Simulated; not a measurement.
Starting geometry of a relaxation of a model of amorphous Ge12Sb12Te28C4, as a machine-learned potential (CHGNet) left it. It is a model cell: composition and starting density were chosen by hand, and all elements were melted together.

```
CELL_PARAMETERS angstrom
     12.06938     0.00000     0.00000
      0.00000    12.06938     0.00000
      0.00000     0.00000    12.06938
ATOMIC_POSITIONS crystal
  Ge 0.86369 0.88819 0.13490
  Ge 0.90763 0.03380 0.89649
  Ge 0.04607 0.42598 0.37209
  Ge 0.18221 0.17834 0.83264
  Ge 0.96681 0.62731 0.11319
  Ge 0.54883 0.47949 0.63567
  Ge 0.95175 0.07040 0.57022
  Ge 0.32484 0.93907 0.58343
  Ge 0.92386 0.73548 0.37010
  Ge 0.53470 0.74413 0.44439
  Ge 0.90844 0.74442 0.90725
  Ge 0.44046 0.78585 0.24596
  Sb 0.26517 0.53476 0.99615
  Sb 0.99892 0.29319 0.65702
  Sb 0.76571 0.26113 0.44236
  Sb 0.69978 0.81413 0.62134
  Sb 0.37214 0.46140 0.31871
  Sb 0.39335 0.09578 0.09691
  Sb 0.44860 0.14120 0.59966
  Sb 0.20709 0.13932 0.35849
  Sb 0.10582 0.87819 0.16993
  Sb 0.21523 0.78918 0.84238
  Sb 0.59918 0.29546 0.89861
  Sb 0.68042 0.94479 0.92907
  Te 0.57030 0.24771 0.13417
  Te 0.77636 0.59682 0.00559
  Te 0.26213 0.28490 0.16594
  Te 0.12256 0.97317 0.70589
  Te 0.22829 0.26619 0.56100
  Te 0.47459 0.58818 0.13906
  Te 0.09945 0.07274 0.01686
  Te 0.37944 0.59971 0.52003
  Te 0.16296 0.56720 0.23198
  Te 0.17849 0.89384 0.39582
  Te 0.79807 0.20149 0.00541
  Te 0.03521 0.58101 0.52619
  Te 0.91785 0.72326 0.69348
  Te 0.41965 0.12630 0.84544
  Te 0.52805 0.31219 0.44218
  Te 0.33717 0.86006 0.05178
  Te 0.81874 0.92251 0.43294
  Te 0.75552 0.04229 0.71323
  Te 0.64532 0.88644 0.15593
  Te 0.61550 0.64808 0.77675
  Te 0.43626 0.81856 0.73772
  Te 0.41180 0.43408 0.82532
  Te 0.77099 0.37342 0.65855
  Te 0.06815 0.37132 0.86634
  Te 0.96713 0.15365 0.34060
  Te 0.70966 0.62156 0.39552
  Te 0.83445 0.42942 0.28692
  Te 0.48253 0.98122 0.41287
  C  0.14458 0.65635 0.93932
  C  0.03733 0.67111 0.97178
  C  0.85521 0.89115 0.96994
  C  0.95429 0.76950 0.20600
```

The numbers are results of PBE, scalar-relativistic without spin-orbit coupling, PAW (unnamed code default set, large-core Te) (plane waves to 420 eV), not measurements. Sampling: one k-point at (1/4, 1/4, 1/4); Fermi-Dirac width 0.05 eV; no spin polarisation. The cell may change its shape at fixed volume.

Neighbours within Ge-Ge 2.76 Å, Ge-Sb 3.11 Å, Ge-Te 3.10 Å, Ge-C 2.34 Å, Sb-Sb 3.34 Å, Sb-Te 3.42 Å, Sb-C 2.58 Å, Te-Te 3.31 Å, Te-C 2.57 Å, C-C 1.82 Å count as bonded.

Question: What does the relaxation do?

Answer: The energy falls by 152 meV/atom in 41 steps, and the largest force component goes from 2.11 to 0.014 eV/Å. Self-consistency was reached. Stress components of up to 0.5 GPa stay. Mean coordination at one set of cut-offs (metal atoms count anions alone where O, N, F or Cl are present): Ge 4.33 to 3.50, Sb 4.33 to 4.42, Te 3.14 to 3.04, C 3.50 to 3.50.

Question: Which 6 atoms move most, and how (Å, apart from the cell's own change and a common shift)?

Answer: 
```csv
atom,dx,dy,dz
Te40,-0.75,0.59,-1.82
Te36,1.14,-1.18,1.01
Sb22,-1.06,-0.59,-1.36
Te45,-1.02,-1.26,0.05
Te52,0.01,-0.54,1.25
Te28,-1.00,0.74,0.23
```
